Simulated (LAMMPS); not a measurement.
An MD run on a free film of C (diamond structure), 20 Å thick, normal along [111] of the conventional cell, 2160 atoms, heated at 6.0e+12 K/s.

Computed with classical MD, pair style gw, file SiC.gw (LAMMPS).

### Question
Give the first temperature step at which 5 % of the atoms have moved over 2 Å, the largest step of potential energy beyond the harmonic rise as this potential yields it.

### Answer
first temperature step at which 5 % of the atoms have moved over 2 Å: 2640 K; largest step of potential energy beyond the harmonic rise: 0.36 eV/atom.

Caution: the potential SiC.gw is made for SiC, not for the elements: the diamond lattice in this run is much wider than that of real diamond, so the temperature and energy step are the model's and not those of real carbon. Caution: at ambient pressure real C sublimes or decomposes before or as it melts, so this liquid is the model's. Caution: in nature this polymorph isn't the stable one over the whole range of temperature at this pressure, and short runs keep a crystal in its starting form.
